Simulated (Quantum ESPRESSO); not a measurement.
# A self-consistent single point of Ti₂O₃ (R-3c, 10 atoms in the cell) with Quantum ESPRESSO

Computed with LDA (PZ), GBRV 1.5 ultrasoft (LDA) pseudopotentials (plane waves; Quantum ESPRESSO 7.5).

The input file:

```fortran
&CONTROL
   calculation = 'scf',
   prefix = 'scf',
   outdir = './work',
   pseudo_dir = './',
   tprnfor = .true.,
   tstress = .true.,
/
&SYSTEM
   ibrav = 0,
   nat = 10,
   ntyp = 2,
   ecutwfc = 50,
   ecutrho = 400,
   occupations = 'smearing',
   smearing = 'fermi-dirac',
   degauss = 0.0073499,
/
&ELECTRONS
   conv_thr = 1.0d-10,
   mixing_beta = 0.4,
/
ATOMIC_SPECIES
Ti    47.8670  ti_lda_v1.4.uspp.F.UPF
O     15.9990  o_lda_v1.2.uspp.F.UPF
ATOMIC_POSITIONS {bohr}
Ti    0.0000000000    0.0000000000    8.9697619286
Ti    0.0000000000    0.0000000000   17.0650156774
Ti    0.0000000000    0.0000000000    4.0476268744
Ti    0.0000000000    0.0000000000   21.9871507316
O    -1.7911830193    2.7858624454   15.1869536035
O     1.7911830193   -2.7858624454   10.8478240025
O    -1.5170361395   -2.9441412202   15.1869536035
O     1.5170361395    2.9441412202   10.8478240025
O     3.3082191588    0.1582787748   15.1869536035
O    -3.3082191588   -0.1582787748   10.8478240025
K_POINTS {automatic}
4 4 4  0 0 0
CELL_PARAMETERS {bohr}
   4.8252552983     2.7858624454     8.6782592020
  -4.8252552983     2.7858624454     8.6782592020
   0.0000000000    -5.5717248907     8.6782592020
```

Log, with long lists cut:

```
     Message from routine setup:
     using ibrav=0 with symmetry is DISCOURAGED, use correct ibrav instead
     G-vector sticks info
     --------------------
     sticks:   dense  smooth     PW     G-vecs:    dense   smooth      PW
     Sum        2801    1397    409                94495    33399    5355

     bravais-lattice index     =            0
     lattice parameter (alat)  =      10.3129  a.u.
     unit-cell volume          =     699.9449 (a.u.)^3
     number of atoms/cell      =           10
     number of atomic types    =            2
     number of electrons       =        84.00
     number of Kohn-Sham states=           50
     kinetic-energy cutoff     =      50.0000  Ry
     charge density cutoff     =     400.0000  Ry
     scf convergence threshold =      1.0E-10
     mixing beta               =       0.4000
     number of iterations used =            8  plain     mixing
     Exchange-correlation= SLA  PZ   NOGX NOGC
                           (   1   1   0   0   0   0   0)

     crystal axes: (cart. coord. in units of alat)
               a(1) = (   0.467885   0.270133   0.841494 )
               a(2) = (  -0.467885   0.270133   0.841494 )
               a(3) = (   0.000000  -0.540267   0.841494 )

     reciprocal axes: (cart. coord. in units 2 pi/alat)
               b(1) = (  1.068640  0.616979  0.396121 )
               b(2) = ( -1.068640  0.616979  0.396121 )
               b(3) = (  0.000000 -1.233959  0.396121 )

     ./ti_lda_v1.4.uspp.F.UPF
     Pseudo is Ultrasoft + core correction, Zval = 12.0
     Using radial grid of  851 points,  6 beta functions with:
     Q(r) pseudized with  6 coefficients,  rinner =    1.000   1.000   1.000
                                                       1.000   1.000

     ./o_lda_v1.2.uspp.F.UPF
     Pseudo is Ultrasoft + core correction, Zval =  6.0
     Using radial grid of  737 points,  5 beta functions with:
     Q(r) pseudized with  8 coefficients,  rinner =    0.900   0.900   0.900
                                                       0.900   0.900

     atomic species   valence    mass     pseudopotential
     Ti               12.00    47.86700     Ti( 1.00)
     O                 6.00    15.99900     O ( 1.00)

     12 Sym. Ops., with inversion, found ( 6 have fractional translation)

   Cartesian axes

     site n.     atom                  positions (alat units)
         1        Ti     tau(   1) = (   0.0000000   0.0000000   0.8697597  )
         2        Ti     tau(   2) = (   0.0000000   0.0000000   1.6547221  )
         3        Ti     tau(   3) = (   0.0000000   0.0000000   0.3924812  )
         4        Ti     tau(   4) = (   0.0000000   0.0000000   2.1320007  )
         5        O      tau(   5) = (  -0.1736834   0.2701333   1.4726144  )
         6        O      tau(   6) = (   0.1736834  -0.2701333   1.0518675  )
         7        O      tau(   7) = (  -0.1471006  -0.2854809   1.4726144  )
         8        O      tau(   8) = (   0.1471006   0.2854809   1.0518675  )
         9        O      tau(   9) = (   0.3207840   0.0153476   1.4726144  )
        10        O      tau(  10) = (  -0.3207840  -0.0153476   1.0518675  )

     number of k points=    13  Fermi-Dirac smearing, width (Ry)=  0.0073
                       cart. coord. in units 2pi/alat
        k(    1) = (   0.0000000   0.0000000   0.0000000), wk =   0.0312500
        k(    2) = (   0.0000000  -0.3084897   0.0990302), wk =   0.1875000
        k(    3) = (   0.0000000   0.6169794  -0.1980604), wk =   0.0937500
   [... 10 lines left out ...]

     Dense  grid:    94495 G-vectors     FFT dimensions: (  72,  72,  72)

     Smooth grid:    33399 G-vectors     FFT dimensions: (  48,  48,  48)

     Initial potential from superposition of free atoms

     starting charge      79.9998, renormalised to      84.0000

     negative rho (up, down):  3.378E-03 0.000E+00

     Self-consistent Calculation

     iteration #  1     ecut=    50.00 Ry     beta= 0.40
     Davidson diagonalization with overlap
     ethr =  1.00E-02,  avg # of iterations =  2.0

     negative rho (up, down):  3.378E-03 0.000E+00

     total energy              =    -671.80446954 Ry
     estimated scf accuracy    <       0.93135097 Ry

     iteration #  2     ecut=    50.00 Ry     beta= 0.40
     Davidson diagonalization with overlap
     ethr =  1.11E-03,  avg # of iterations =  3.3

     negative rho (up, down):  2.996E-03 0.000E+00

     total energy              =    -672.02493515 Ry
     estimated scf accuracy    <       0.24582347 Ry

     iteration #  3     ecut=    50.00 Ry     beta= 0.40
     Davidson diagonalization with overlap
     ethr =  2.93E-04,  avg # of iterations =  2.1

     negative rho (up, down):  2.535E-03 0.000E+00

     total energy              =    -672.04956288 Ry
     estimated scf accuracy    <       0.02121377 Ry

   [... 8 blocks of this kind left out ...]

     iteration # 12     ecut=    50.00 Ry     beta= 0.40
     Davidson diagonalization with overlap
     ethr =  1.95E-10,  avg # of iterations =  2.0

     negative rho (up, down):  2.296E-03 0.000E+00

     total energy              =    -672.05513496 Ry
     estimated scf accuracy    <       0.00000003 Ry

     iteration # 13     ecut=    50.00 Ry     beta= 0.40
     Davidson diagonalization with overlap
     ethr =  3.42E-11,  avg # of iterations =  3.9

     negative rho (up, down):  2.296E-03 0.000E+00

     End of self-consistent calculation

          k = 0.0000 0.0000 0.0000 (  4171 PWs)   bands (ev):

   -44.6416 -44.5724 -44.5487 -44.4957 -21.4877 -21.4877 -21.4637 -21.3562
   -21.3562 -21.2679 -21.1582 -21.1582 -21.1463 -21.1463 -20.7901 -20.7617
    -7.6535  -6.5156  -6.5156  -6.0452  -6.0452  -5.9131   4.8220   5.4698
     5.4698   5.9480   5.9480   6.0926   6.4941   6.4941   6.8381   6.8381
     7.1991   7.3174   8.1790   8.4860   8.4860   9.0892   9.0892   9.2509
    12.1958  13.0373  13.0373  13.5056  13.5202  13.5202  13.6037  13.6037
    14.4314  14.4314

          k = 0.0000-0.3085 0.0990 (  4176 PWs)   bands (ev):

   -44.6309 -44.5823 -44.5413 -44.5041 -21.4887 -21.4800 -21.4147 -21.3939
   -21.3286 -21.2894 -21.2049 -21.1517 -21.1391 -21.1313 -20.7931 -20.7707
    -7.3825  -6.4941  -6.4638  -6.2114  -6.1365  -6.0426   5.0725   5.5574
     5.6881   5.6993   5.7996   6.1841   6.5738   6.6271   6.6707   7.0221
     7.2333   7.8163   7.8804   8.2969   8.4639   8.4970   8.7667   9.0289
    12.3352  12.7046  13.2745  13.4125  13.6744  13.6906  13.9019  13.9493
    14.2889  14.3632

   [... 11 blocks of this kind left out ...]

     the Fermi energy is    13.0345 ev

!    total energy              =    -672.05513497 Ry
     estimated scf accuracy    <          4.1E-11 Ry
     smearing contrib. (-TS)   =      -0.00945754 Ry
     internal energy E=F+TS    =    -672.04567743 Ry

     The total energy is F=E-TS. E is the sum of the following terms:
     one-electron contribution =    -209.45008369 Ry
     hartree contribution      =     147.79732902 Ry
     xc contribution           =    -114.97830337 Ry
     ewald contribution        =    -495.41461939 Ry

     convergence has been achieved in  13 iterations

     negative rho (up, down):  2.296E-03 0.000E+00

     Forces acting on atoms (cartesian axes, Ry/au):

     atom    1 type  1   force =    -0.00000000    0.00000000    0.00559967
     atom    2 type  1   force =     0.00000000   -0.00000000   -0.00559967
     atom    3 type  1   force =     0.00000000    0.00000000   -0.00559967
     atom    4 type  1   force =     0.00000000    0.00000000    0.00559967
     atom    5 type  2   force =    -0.00765876    0.00000000   -0.00000000
     atom    6 type  2   force =     0.00765876    0.00000000    0.00000000
     atom    7 type  2   force =     0.00382938   -0.00663268    0.00000000
     atom    8 type  2   force =    -0.00382938    0.00663268   -0.00000000
     atom    9 type  2   force =     0.00382938    0.00663268   -0.00000000
     atom   10 type  2   force =    -0.00382938   -0.00663268    0.00000000

     Total force =     0.021849     Total SCF correction =     0.000012

     negative rho (up, down):  2.296E-03 0.000E+00
          total   stress  (Ry/bohr**3)                   (kbar)     P=     -104.16
  -0.00082185   0.00000000   0.00000000         -120.90        0.00        0.00
   0.00000000  -0.00082185   0.00000000            0.00     -120.90        0.00
   0.00000000   0.00000000  -0.00048051            0.00        0.00      -70.69

   JOB DONE.
```

The run converged in 13 iterations.

The starting cell comes from a database of computed structures (which also holds hypothetical and non-ambient phases and stackings), without a prior relaxation at this level. Spin polarisation is off, so a magnetic state, if there is one, cannot be reached. With a pressure of about -10 GPa the cell is away from its equilibrium volume at this level.

Cost on one core of a shared machine: roughly 2 min.
